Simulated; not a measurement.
Given:

End structure of the (211) surface of NiAl in its 1x1 cell (cut with top plane Al + Ni, bottom plane Al + Ni), outermost plane spacing 1.18 Å in the ideal cut:

```yaml
crystal:
  lattice:
    - [4.09047, 0.00000, 0.00000]
    - [0.00000, 5.00979, 0.00000]
    - [0.00000, 0.00000, 27.00000]
  atoms:
    - { symbol: Al, position: [0.50000, 0.83881, 0.30504] }
    - { symbol: Ni, position: [0.50000, 0.34815, 0.31052] }
    - { symbol: Al, position: [0.00000, 0.16531, 0.34229] }
    - { symbol: Ni, position: [0.00000, 0.66105, 0.34601] }
    - { symbol: Al, position: [0.50000, 0.50364, 0.39259] }
    - { symbol: Ni, position: [0.50000, 0.00360, 0.39164] }
    - { symbol: Al, position: [0.00000, 0.82914, 0.43322] }
    - { symbol: Ni, position: [0.00000, 0.32629, 0.43388] }
    - { symbol: Al, position: [0.50000, 0.16845, 0.47867] }
    - { symbol: Ni, position: [0.50000, 0.66985, 0.47925] }
    - { symbol: Al, position: [0.00000, 0.49822, 0.52133] }
    - { symbol: Ni, position: [0.00000, 0.99682, 0.52075] }
    - { symbol: Al, position: [0.50000, 0.83752, 0.56678] }
    - { symbol: Ni, position: [0.50000, 0.34037, 0.56612] }
    - { symbol: Al, position: [0.00000, 0.16302, 0.60741] }
    - { symbol: Ni, position: [0.00000, 0.66307, 0.60836] }
    - { symbol: Al, position: [0.50000, 0.50136, 0.65771] }
    - { symbol: Ni, position: [0.50000, 0.00562, 0.65399] }
    - { symbol: Al, position: [0.00000, 0.82786, 0.69496] }
    - { symbol: Ni, position: [0.00000, 0.31851, 0.68948] }
```

Slab: 20 atoms, Al10Ni10, 10.6 Å thick at the start; k 9x8x1, smearing 0.1 eV, dipole-corrected; all atoms relaxed; held to the start's symmetry, so lower structures may exist; no spin (magnetic order not tried), no spin-orbit, no U.

### Question
What is the computed work function of the top face (PBE run with an electronic-structure code)?

### Answer
4.39 eV

### Question
What surface energy (mean of both faces) does PBE give?

### Answer
1.92 J/m²
